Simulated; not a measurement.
## BeSe in the zinc blende structure (space group F-43m, No. 216)

```
CELL_PARAMETERS angstrom
      0.00000     2.58091     2.58091
      2.58091     0.00000     2.58091
      2.58091     2.58091     0.00000
ATOMIC_POSITIONS crystal
  Se 0.75000 0.75000 0.75000
  Be 0.00000 0.00000 0.00000
```

Computed with plane-wave PAW DFT at the r2SCAN level (unnamed code 500 eV), no spin-orbit coupling. Settings: 11×11×11 k-points, 0.05 eV Fermi–Dirac smearing.

The volume per atom is 17.19 Å³. The density is 4.25 g/cm³ and the band gap is 3.12 eV, indirect, Γ → X. The electron mass is 0.84 mₑ along k, 0.27 mₑ across. The hole mass (degenerate bands, along [100]) is 0.25, 0.48, 0.48 mₑ. The lowest conduction-band minima above the VBM is X along ⟨100⟩ 3.12 eV and the total energy is -2786.670 eV/atom (σ→0; compares only within this code and set-up).

Masses are band curvatures over ±0.01 Å⁻¹ around the edge. Along k means along the line from Γ to the band edge. No phonon test of stability was made.
